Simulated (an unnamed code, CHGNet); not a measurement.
**How the lattice parameter c of TaS2 (R3m, No. 160, 3 atoms in the cell; start mp-10014; a measured phase of this formula has another space group) moves with the method**

No measured value is used here.

```csv
level (code),value (Å)
CHGNet 0.3.0,20.843
LDA (unnamed code),17.722
PBE (unnamed code),20.937
PBE-D3(BJ) (unnamed code),17.873
PBE-D4 (unnamed code),[?]
```

### Question
Some entries are withheld; supply them.

### Answer

- PBE-D4 (unnamed code), value (Å): 18.197

Density-functional levels without +SOC have no spin–orbit coupling. CHGNet 0.3.0, trained on PBE and PBE+U data, gives a c close to that of PBE without a dispersion correction. CHGNet 0.3.0, LDA, PBE, PBE-D3(BJ), PBE-D4: the relaxation could not lower the start's symmetry, so the cell can be a saddle point above a distorted one. Cutoffs and k meshes differ between the levels. The unnamed code's density-functional and Hartree–Fock values are scalar-relativistic unless marked +SOC, with PAW data made under PBE.

Machine-learned potentials (CHGNet 0.3.0) are trained on DFT data: a solid inside that data is no test of them.

A start named mp-… is a Materials Project structure, which need not be a measured phase.
